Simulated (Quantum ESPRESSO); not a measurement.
**Worked example: self-consistent single point of Cu3Au (P1, 4 atoms in the cell) in Quantum ESPRESSO**

Method of the run: PBEsol, PSlibrary PAW (PBE) pseudopotentials (plane waves; Quantum ESPRESSO).

Input:

```fortran
&control
   calculation = 'scf',
   prefix = 'cu3au',
   outdir = './out',
   pseudo_dir = './',
   verbosity = 'high',
   tprnfor = .true.,
   tstress = .true.,
/
&system
   ibrav = 0,
   nat = 4,
   ntyp = 2,
   ecutwfc = 50,
   ecutrho = 450,
   occupations = 'smearing',
   smearing = 'mp',
   degauss = 0.0147,
   input_dft = 'pbesol',
/
&electrons
   conv_thr = 1.0d-10,
   mixing_beta = 0.7,
/
ATOMIC_SPECIES
Cu    63.5460  Cu.pbe-dn-kjpaw_psl.1.0.0.UPF
Au   196.9666  Au.pbe-n-kjpaw_psl.1.0.0.UPF
ATOMIC_POSITIONS crystal
Cu    0.0029270000    0.4914510000    0.5047270000
Cu    0.4968850000    0.0103920000    0.4929340000
Cu    0.4943200000    0.4964600000    0.0049050000
Au    0.0058680000    0.0016970000   -0.0025660000
K_POINTS automatic
6 6 6  1 1 1
CELL_PARAMETERS angstrom
   3.7353900000     0.0000000000     0.0000000000
   0.0000000000     3.7353900000     0.0000000000
   0.0000000000     0.0000000000     3.7353900000
```

Output (repeated stretches shortened):

```
     file Cu.pbe-dn-kjpaw_psl.1.0.0.UPF: wavefunction(s)  4S 3D renormalized
     file Au.pbe-n-kjpaw_psl.1.0.0.UPF: wavefunction(s)  6S 5D renormalized
     G-vector sticks info
     --------------------
     sticks:   dense  smooth     PW     G-vecs:    dense   smooth      PW
     Sum        1781     793    241                56619    16831    2777

     bravais-lattice index     =            0
     lattice parameter (alat)  =       7.0589  a.u.
     unit-cell volume          =     351.7260 (a.u.)^3
     number of atoms/cell      =            4
     number of atomic types    =            2
     number of electrons       =        44.00
     number of Kohn-Sham states=           26
     kinetic-energy cutoff     =      50.0000  Ry
     charge density cutoff     =     450.0000  Ry
     scf convergence threshold =      1.0E-10
     mixing beta               =       0.7000
     number of iterations used =            8  plain     mixing
     Exchange-correlation= PBESOL
                           (   1   4  10   8   0   0   0)

     crystal axes: (cart. coord. in units of alat)
               a(1) = (   1.000000   0.000000   0.000000 )
               a(2) = (   0.000000   1.000000   0.000000 )
               a(3) = (   0.000000   0.000000   1.000000 )

     reciprocal axes: (cart. coord. in units 2 pi/alat)
               b(1) = (  1.000000  0.000000  0.000000 )
               b(2) = (  0.000000  1.000000  0.000000 )
               b(3) = (  0.000000  0.000000  1.000000 )

     ./Cu.pbe-dn-kjpaw_psl.1.0.0.UPF
     Pseudo is Projector augmented-wave + core cor, Zval = 11.0
     Shape of augmentation charge: PSQ
     Using radial grid of 1199 points,  6 beta functions with:
     Q(r) pseudized with 0 coefficients

     ./Au.pbe-n-kjpaw_psl.1.0.0.UPF
     Pseudo is Projector augmented-wave + core cor, Zval = 11.0
     Shape of augmentation charge: PSQ
     Using radial grid of 1279 points,  6 beta functions with:
   [... lines left out ...]
         2        Cu     tau(   2) = (   0.4968850   0.0103920   0.4929340  )
         3        Cu     tau(   3) = (   0.4943200   0.4964600   0.0049050  )
         4        Au     tau(   4) = (   0.0058680   0.0016970  -0.0025660  )

   Crystallographic axes

     site n.     atom                  positions (cryst. coord.)
         1        Cu     tau(   1) = (  0.0029270  0.4914510  0.5047270  )
         2        Cu     tau(   2) = (  0.4968850  0.0103920  0.4929340  )
         3        Cu     tau(   3) = (  0.4943200  0.4964600  0.0049050  )
         4        Au     tau(   4) = (  0.0058680  0.0016970 -0.0025660  )

     number of k points=   108  Methfessel-Paxton smearing, width (Ry)=  0.0147
                       cart. coord. in units 2pi/alat
        k(    1) = (   0.0833333   0.0833333   0.0833333), wk =   0.0185185
        k(    2) = (   0.0833333   0.0833333   0.2500000), wk =   0.0185185
        k(    3) = (   0.0833333   0.0833333   0.4166667), wk =   0.0185185
   [... 105 lines left out ...]

     Dense  grid:    56619 G-vectors     FFT dimensions: (  48,  48,  48)

     Smooth grid:    16831 G-vectors     FFT dimensions: (  32,  32,  32)

     Initial potential from superposition of free atoms

     starting charge      43.9992, renormalised to      44.0000
     Self-consistent Calculation

     iteration #  1     ecut=    50.00 Ry     beta= 0.70
     Davidson diagonalization with overlap

---- Real-time Memory Report at c_bands before calling an iterative solver
           225 MiB given to the printing process from OS
           126 MiB allocation reported by mallinfo(arena+hblkhd)
------------------
     ethr =  1.00E-02,  avg # of iterations =  2.1

     Threshold (ethr) on eigenvalues was too large:
     Diagonalizing with lowered threshold

     Davidson diagonalization with overlap

---- Real-time Memory Report at c_bands before calling an iterative solver
           323 MiB given to the printing process from OS
           141 MiB allocation reported by mallinfo(arena+hblkhd)
------------------
     ethr =  7.33E-04,  avg # of iterations =  2.0

     total energy              =   -1395.83553487 Ry
     estimated scf accuracy    <       0.39684220 Ry

     iteration #  2     ecut=    50.00 Ry     beta= 0.70
     Davidson diagonalization with overlap

   [... lines left out ...]
------------------
     ethr =  9.02E-04,  avg # of iterations =  2.0

     total energy              =   -1396.04158698 Ry
     estimated scf accuracy    <       0.04385054 Ry

   [... 12 blocks of this kind left out ...]

     iteration # 16     ecut=    50.00 Ry     beta= 0.70
     Davidson diagonalization with overlap

---- Real-time Memory Report at c_bands before calling an iterative solver
           329 MiB given to the printing process from OS
           145 MiB allocation reported by mallinfo(arena+hblkhd)
------------------
     ethr =  4.19E-12,  avg # of iterations =  1.8

     total energy              =   -1396.05526421 Ry
     estimated scf accuracy    <          3.1E-10 Ry

     iteration # 17     ecut=    50.00 Ry     beta= 0.70
     Davidson diagonalization with overlap

---- Real-time Memory Report at c_bands before calling an iterative solver
           329 MiB given to the printing process from OS
           145 MiB allocation reported by mallinfo(arena+hblkhd)
------------------
     ethr =  7.14E-13,  avg # of iterations =  4.6
     End of self-consistent calculation

          k = 0.0833 0.0833 0.0833 (  2082 PWs)   bands (ev):

     4.2070   7.3737   7.3777   8.1524   8.1541   8.1838   9.2044  10.5498
    10.6637  10.6804  11.4689  11.4814  11.9054  11.9344  11.9626  12.0417
    12.0524  12.0696  12.2277  12.2965  12.2982  14.9426  14.9927  15.0044
    20.6891  21.8553

     occupation numbers
     1.0000   1.0000   1.0000   1.0000   1.0000   1.0000   1.0000   1.0000
     1.0000   1.0000   1.0000   1.0000   1.0000   1.0000   1.0000   1.0000
     1.0000   1.0000   1.0000   1.0000   1.0000  -0.0000  -0.0000  -0.0000
    -0.0000  -0.0000

          k = 0.0833 0.0833 0.2500 (  2090 PWs)   bands (ev):

     4.8504   7.5906   7.6236   8.2577   8.2809   8.3413   9.3390  10.3988
    10.7393  10.7583  11.0950  11.2146  11.3091  11.4900  11.5815  11.8148
    11.8302  11.8600  12.1468  12.2186  12.2875  12.9375  16.2684  16.3866
    21.4283  21.5045

     occupation numbers
     1.0000   1.0000   1.0000   1.0000   1.0000   1.0000   1.0000   1.0000
     1.0000   1.0000   1.0000   1.0000   1.0000   1.0000   1.0000   1.0000
     1.0000   1.0000   1.0000   1.0000   1.0000   1.0000  -0.0000  -0.0000
    -0.0000  -0.0000

   [... 106 blocks of this kind left out ...]

     the Fermi energy is    13.6689 ev

!    total energy              =   -1396.05526421 Ry
     estimated scf accuracy    <          6.4E-13 Ry
     smearing contrib. (-TS)   =      -0.00026363 Ry
     internal energy E=F+TS    =   -1396.05500058 Ry

     The total energy is F=E-TS. E is the sum of the following terms:
     one-electron contribution =     -73.94833615 Ry
     hartree contribution      =     101.71836898 Ry
     xc contribution           =    -164.38353156 Ry
     ewald contribution        =    -314.21154738 Ry
     one-center paw contrib.   =    -945.22995446 Ry
      -> PAW hartree energy AE =     358.36867314 Ry
      -> PAW hartree energy PS =    -356.16596929 Ry
      -> PAW xc energy AE      =   -1110.82847100 Ry
      -> PAW xc energy PS      =     163.39581269 Ry
      -> total E_H with PAW    =     103.92107283 Ry
      -> total E_XC with PAW   =   -1111.81618988 Ry

     convergence has been achieved in  17 iterations

     Forces acting on atoms (cartesian axes, Ry/au):

     atom    1 type  1   force =    -0.00474143    0.01338929   -0.00504856
     atom    2 type  1   force =     0.00873132   -0.00968031    0.00674079
     atom    3 type  1   force =     0.01121262    0.00847823   -0.00336167
     atom    4 type  2   force =    -0.01520250   -0.01218721    0.00166944

     Total force =     0.032155     Total SCF correction =     0.000001

          total   stress  (Ry/bohr**3)                   (kbar)     P=      -35.80
  -0.00024663   0.00000078   0.00000542          -36.28        0.12        0.80
   0.00000078  -0.00023887  -0.00001074            0.12      -35.14       -1.58
   0.00000542  -0.00001074  -0.00024469            0.80       -1.58      -35.99

   JOB DONE.
```

The run converged in 17 iterations.

The starting cell comes from a database of computed structures (which also holds hypothetical and non-ambient phases and stackings), without a prior relaxation at this level. Its atoms were displaced at random from the sites of space group no. 221. Spin polarisation is off. With a pressure of about -4 GPa the cell is away from its equilibrium volume at this level.

Cost on one core of a shared machine: roughly 4 min.
